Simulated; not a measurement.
**O vacancy + Sc on the Zr site + Sc on the Zr site (V_O+Sc_Zr+Sc_Zr) in metastable polar orthorhombic ZrO2**

Level of theory: PBE, PAW (plane waves to 420 eV). Cell: 96 sites, 2×2×2; final energies on a 2×2×2 shifted mesh. Sites at the start: the O(1,3-fold) site; Zr 2.16 Å away; Zr 2.18 Å away. Charged cells carry a point-charge image correction with potential alignment at far atoms. Dielectric constants: PBE linear response of the host. A cell of this size leaves errors of a few tenths of an eV.  Spin–orbit coupling is left out. Each state is the lowest found from its start.

```tsv
charge	moment (μB)	point group	largest move off a lattice site (Å)	image correction with alignment (eV)
+1†	1.0	–	0.27	-0.21
0	not spin-polarised	C1	0.27	0.00
−1	1.0	C1	0.14	0.30
```

† Not settled in this cell, so no level is given: charge +1: level within 0.1 eV of a band edge or past it.

Point groups are those of the whole cell at tolerances of 0.03 and 0.1 Å ("near" where only the looser one holds); none is given for unsettled states.

Transition levels above the valence-band maximum: ε(0/−1) = 3.13 eV. On the lower envelope of the bound states, inside the gap: (0/−1) at 3.13 eV.

Flagged in the runs: a host whose relaxation on this sampling wasn't shown to rest, a strain field that reaches the edge of the cell.

All states together cost very roughly 110 core-minutes.
